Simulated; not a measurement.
Start of a relaxation of bcc Ta (1 1 1) on zinc-blende InSb (1 1 1) (film strained to the substrate, started from cuts of the bulks and a machine-learned relaxation; slabs In4Sb4 and Ta10, which can lie off the formulas), prepared with a machine-learned potential:

```xyz
18
Lattice="4.6934 0.0000 0.0949 2.3467 4.0646 0.0552 -1.5790 0.3749 24.1081" Properties=species:S:1:pos:R:3 pbc="T T T"
In     1.6821     1.1705     0.2977
In     4.2673     3.2177     4.5247
In     4.2857     0.6805     8.3400
In     1.4471     0.8850    11.9496
Sb     3.9928     2.4736     1.4758
Sb     4.2403     0.4839     5.4536
Sb     1.9178     2.0312     9.2976
Sb     3.6104     2.3410    13.4282
Ta     0.2551     1.5464    15.8348
Ta     4.9507     4.2568    15.0287
Ta     4.9340     4.2710    17.7641
Ta     2.5913     2.9037    16.6213
Ta     2.5705     2.9315    19.5942
Ta     0.2354     1.5723    18.6279
Ta     0.1804     1.5710    21.4918
Ta     4.8987     4.2854    20.6291
Ta     4.8267     4.2626    23.3779
Ta     2.5017     2.9186    22.5057
```

The numbers are results of PBE (plane waves to 420 eV, PAW), not measurements. Spin–orbit coupling is left out; the runs are not spin-polarised. Its k-point mesh 8×8×1, Fermi–Dirac width 0.05 eV.

Held fixed: cell quantities a, b, gamma; free forces relaxed under 0.04 eV/Å.

**Question.** What does it relax into, and how much energy is released?

**Answer.** The energy falls by 1.046 eV, and the end has space group P1.

```xyz
18
Lattice="4.6943 0.0016 -0.0322 2.3465 4.0643 0.0813 -2.2218 0.9073 23.6017" Properties=species:S:1:pos:R:3 pbc="T T T"
In     2.0350     1.2049     0.2948
In     4.3436     2.4848     4.4173
In     4.3686    -0.3124     8.1885
In    -0.2895     2.3184    11.3944
Sb     4.3942     2.6481     1.4126
Sb     4.3496    -0.2438     5.2434
Sb     2.0302     1.0149     9.3267
Sb     2.0815     3.6352    13.3956
Ta    -0.2513     2.2358    15.2274
Ta     4.4359     4.9649    14.5026
Ta     4.4589     4.8986    17.2553
Ta     2.1051     3.5654    16.2961
Ta     2.1249     3.5004    19.1331
Ta    -0.2286     2.1671    18.1226
Ta    -0.2103     2.0974    20.9842
Ta     4.4780     4.8272    20.1075
Ta     4.4982     4.7813    22.8092
Ta     2.1444     3.4328    21.9915
```
